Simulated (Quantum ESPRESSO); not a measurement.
Checking a run of Quantum ESPRESSO on SiC (P6_3mc, 4 atoms in the cell). The aim is a self-consistent single point with DFT, PBE, plane waves, GBRV 1.5 ultrasoft (PBE) pseudopotentials.

Cell that was meant: a = 3.1445 Å, b = 3.1445 Å, c = 5.1618 Å, α = 90.00°, β = 90.00°, γ = 120.00°.

Part of the input:

```fortran
    celldm(3) = 1.64152701164
    nat = 4
    ntyp = 2
    ecutwfc = 20
    ecutrho = 100
    occupations = 'smearing'
    smearing = 'gauss'
    degauss = 0.00147
```

Log, with long lists cut:

```
     G-vector sticks info
     --------------------
     sticks:   dense  smooth     PW     G-vecs:    dense   smooth      PW
   [... lines left out ...]
        k(    1) = (   0.0000000   0.0000000   0.0000000), wk =   0.0040000
        k(    2) = (   0.0000000   0.0000000   0.1218378), wk =   0.0080000
        k(    3) = (   0.0000000   0.0000000   0.2436756), wk =   0.0080000
   [... 39 lines left out ...]

     Dense  grid:     5095 G-vectors     FFT dimensions: (  20,  20,  32)

     Smooth grid:     3657 G-vectors     FFT dimensions: (  18,  18,  30)

     Initial potential from superposition of free atoms

     starting charge      15.9986, renormalised to      16.0000
     Self-consistent Calculation

     iteration #  1     ecut=    20.00 Ry     beta= 0.70

     total energy              =     -41.92916418 Ry
     estimated scf accuracy    <       0.78192277 Ry

     iteration #  2     ecut=    20.00 Ry     beta= 0.70

     total energy              =     -42.15651205 Ry
     estimated scf accuracy    <       0.31173025 Ry

     iteration #  3     ecut=    20.00 Ry     beta= 0.70

     total energy              =     -42.20631454 Ry
     estimated scf accuracy    <       0.00295970 Ry

   [... 5 blocks of this kind left out ...]

     iteration #  9     ecut=    20.00 Ry     beta= 0.70

     total energy              =     -42.20719653 Ry
     estimated scf accuracy    <          2.6E-10 Ry

     iteration # 10     ecut=    20.00 Ry     beta= 0.70
     End of self-consistent calculation

     the Fermi energy is    10.0431 ev

!    total energy              =     -42.20719653 Ry
     estimated scf accuracy    <          2.7E-12 Ry
     smearing contrib. (-TS)   =      -0.00000000 Ry
     internal energy E=F+TS    =     -42.20719653 Ry

     convergence has been achieved in  10 iterations

     Forces acting on atoms (cartesian axes, Ry/au):

     atom    1 type  1   force =     0.00000000   -0.00000000   -0.00038337
     atom    2 type  1   force =    -0.00000000   -0.00000000   -0.00038337
     atom    3 type  2   force =     0.00000000   -0.00000000    0.00038337
     atom    4 type  2   force =     0.00000000    0.00000000    0.00038337

     Total force =     0.000767     Total SCF correction =     0.000000

          total   stress  (Ry/bohr**3)                   (kbar)     P=     -154.35
  -0.00105163   0.00000000   0.00000000         -154.70        0.00        0.00
   0.00000000  -0.00105163  -0.00000000            0.00     -154.70       -0.00
   0.00000000   0.00000000  -0.00104448            0.00        0.00     -153.65

   JOB DONE.
```

Problem. Is this run sound? If not, what is wrong?

Solution. The run is not sound. The fault is an energy in the wrong unit. A bare number is read in the key's own unit, and eV, Ry (13.6 eV) and Ha (27.2 eV) lie far apart, so the setting ends up far from the one that was meant. To fix it, convert the value to the unit that the key expects. The run converged in 10 iterations without an error; against the sound input the free energy rises by 72.1 meV/atom, the pressure goes from -10.04 to -15.43 GPa, the largest force moves little (0.011 to 0.010 eV/Å) and the gap on the mesh hardly changes (2.539 to 2.536 eV).

An input that runs soundly differs in these lines (not the only fix; some lines may just follow from the change or write a value another way):
```diff
-    ecutwfc = 20
-    ecutrho = 100
+    ecutwfc = 40
+    ecutrho = 200
```

With that input, the run converged in 10 iterations: free energy E − TS -574.5464 eV; top of the valence band (on the code's own zero) 8.79 eV; gap on the k-point mesh 2.54 eV; pressure -10.04 GPa; largest force (vector length) 0.011 eV/Å (DFT, PBE, plane waves, GBRV 1.5 ultrasoft (PBE) pseudopotentials).

On the sound input: the starting cell comes from a database of computed structures (which also holds hypothetical and non-ambient phases and stackings), without a prior relaxation at this level. Its lattice was rescaled by a random factor within 2.5 % of one. With a pressure of about -10 GPa the cell is away from its equilibrium volume at this level.
